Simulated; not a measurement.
Consider the formation energy of PbI2 (CdI2 type, P-3m1) from the elements. Reaction: Pb (fcc) + 2 I (Cmce) → PbI2 (CdI2 type). The sign is products less reactants. The value is per atom of the solid.

Pb (fcc, Fm-3m), 1 atom in the cell, k-point mesh 20×20×20 on the run's own vectors. Conventional cell: a = b = c = 4.9591 Å, α = β = γ = 90.00°.

I (Cmce), 4 atoms in the cell, k-point mesh 10×10×4 on the run's own vectors. Conventional cell: a = 7.348 Å, b = 4.486 Å, c = 9.650 Å, α = β = γ = 90.00°.

PbI2 (CdI2 type, P-3m1), 3 atoms in the cell, k-point mesh 12×12×6 on the run's own vectors.
```
PbI2
1.0
    4.55852     0.00000     0.00000
   -2.27926     3.94779     0.00000
    0.00000     0.00000     6.97276
Pb I
1 2
Direct
  0.00000   0.00000   0.00000
  0.66667   0.33333   0.72905
  0.33333   0.66667   0.27095
```

Plane-wave PAW calculations with the program, its default PAW set, cutoff 420 eV, 500 eV for r2SCAN. The structures are at rest with PBE+D3(BJ); other levels are single points on them. HSE06 runs on coarser k-point meshes, mended by the PBE difference between the two meshes. Some cells are metallic or hold partly filled levels, where a hybrid on a coarse mesh is less sure. Neutral cells; Fermi-Dirac smearing of at most 0.10 eV in the solids, energies taken to zero width. The lattices are those relaxed with PBE+D3(BJ), so at other levels the solids can be strained, which adds to the spread. A dispersion term (D3(BJ), or D4 for r2SCAN) was computed beside these levels and is taken off wherever the name lacks it. Static lattices, no vibrational contributions. The runs are scalar-relativistic, without spin-orbit coupling.

Predict the value from PBE.

-0.68 eV/atom, for Pb (fcc) + 2 I (Cmce) → PbI2 (CdI2 type).

What do the other levels give, and how wide is the spread?


```csv
Functional,value (eV/atom),less PBE
PBE+D3(BJ),-0.63,0.05
r2SCAN,-0.77,-0.09
HSE06,-0.75,-0.07
```

The levels span 0.14 eV/atom, from r2SCAN (-0.77) to PBE+D3(BJ) (-0.63).
